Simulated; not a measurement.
# Al2Au, response to strain

Base system: Al2Au (space group Fm-3m, No. 225; relaxed with 0.1 eV smearing).

```
CELL_PARAMETERS angstrom
      0.00000     3.00158     3.00158
      3.00158     0.00000     3.00158
      3.00158     3.00158     0.00000
ATOMIC_POSITIONS crystal
  Al 0.25000 0.25000 0.25000
  Al 0.75000 0.75000 0.75000
  Au 0.00000 0.00000 0.00000
```

Cartesian axes are those of the cell as printed.

Strains are applied to the cell and any free atomic positions relax.

The values are results of an electronic-structure code, PBEsol, PAW, cutoff 420 eV, without spin-orbit coupling, not measurements.

Candidates:
(a) uniaxial strain ε_zz = −3.00 %
(b) uniaxial strain ε_zz = +0.50 %
(c) uniaxial strain ε_zz = −1.00 %
(d) uniaxial strain ε_zz = −2.00 %

Notes on the quantities. energy relative to the base: free energy F.

Problem. Order them by energy relative to the base, lowest first.

Solution. (b) uniaxial strain ε_zz = +0.50 % (+0.2 meV/atom), (c) uniaxial strain ε_zz = −1.00 % (+0.9 meV/atom), (d) uniaxial strain ε_zz = −2.00 % (+3.6 meV/atom), (a) uniaxial strain ε_zz = −3.00 % (+8.3 meV/atom)

Whether these cells are dynamically stable was not tested.
